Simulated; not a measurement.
Take BP in the zinc blende structure (space group F-43m, No. 216; a = 4.5202 Å) as the base. Axes: x, y, z lie along the cube axes.

Levels (PAW): PBEsol (420 eV, no spin-orbit coupling); r2SCAN (500 eV, no SOC).

Its gap is 1.11 eV with PBEsol and 1.40 eV with r2SCAN.

Now apply this change: biaxial strain −0.91 %, plane normal [001], relaxed out of plane (Cartesian); in-plane vectors clamped, the third vector and the atoms free.

With PBEsol the gap becomes 0.99 eV.

Question: If the r2SCAN correction stayed the same, what would the r2SCAN gap be, and what does the r2SCAN run give?

Answer: A rigid correction of +0.29 eV gives 1.28 eV. The r2SCAN run gives 1.27 eV, so the two effects roughly add.

Single points use the geometry relaxed with PBEsol. No phonon test of stability was made.
